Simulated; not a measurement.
# Cd(GaSe2)2: strain along the normal

Cd(GaSe2)2 (I-4, 27.004 Å³/atom and stress up to 0.01 GPa in the relaxed cell, c along z) under an equal strain ε in the (001) plane with the normal axis free, as in a coherent film. PBE in a plane-wave DFT program (PAW, default set), 420 eV, 8×8×8 Γ-centred mesh, Fermi-Dirac smearing 0.05 eV; ions are relaxed, or left where forces stay under 0.02 eV/Å, within the symmetry of each cell. Against the start cell, which lies near the measured one, the relaxed cell differs by 6.8 % in volume and 2.3 % in c; the values below rest on it.

Here s stands for strain and y for normal strain.

| strain (%) | normal strain (%) |
|---|---|
| -3.00 | ? |
| -1.50 | 1.60 |
| -0.75 | 0.81 |
| 0.00 | 0.00 |
| 0.75 | -0.81 |
| 1.50 | -1.64 |

Fit y of the 5 rows that show it with a straight line. Means: s 0, y -0.008. About the means, the sum of products is -6.0750 and the sum of squares of s is 5.6250; the slope is their ratio. Least squares gives y = -0.008 - 1.0800·s. Residuals (row less fit): -0.012, 0.008, 0.008, 0.008, -0.012; standard error 0.013 (degrees of freedom: 3). The slope, -1.080 ± 0.005, is the elastic response of the normal axis, −2C13/C33.

### Question
Predict the withheld y at s = -3.00 from the fit, and compare with the calculation.

### Answer
y = -0.008 - 1.0800 × (-3.00) = 3.232%. The calculation gives 3.15%, 0.082% below the prediction (1.7 % of the range of y in the table). The row lies outside the fitted rows, so this is an extrapolation. From the scatter of the fitted rows alone, a prediction at this place has a standard error of 0.021%, so the miss is 3.9 times that.

A polynomial of degree 2 through the 8 other runs of the series gives 3.14 there, so most of the miss is curvature that the fit leaves out. The start is a measured cell from the literature; how it stands against other phases or cation orders wasn't checked. Rows are the converged runs of the series near zero and its far end; series whose fitted rows scatter by over a few per cent of the range, as at a crossing or softening among them, aren't shown in this form, nor equations of state whose B0' disagrees with the runs' pressures. Most that stay on the fit to the last digits aren't either.
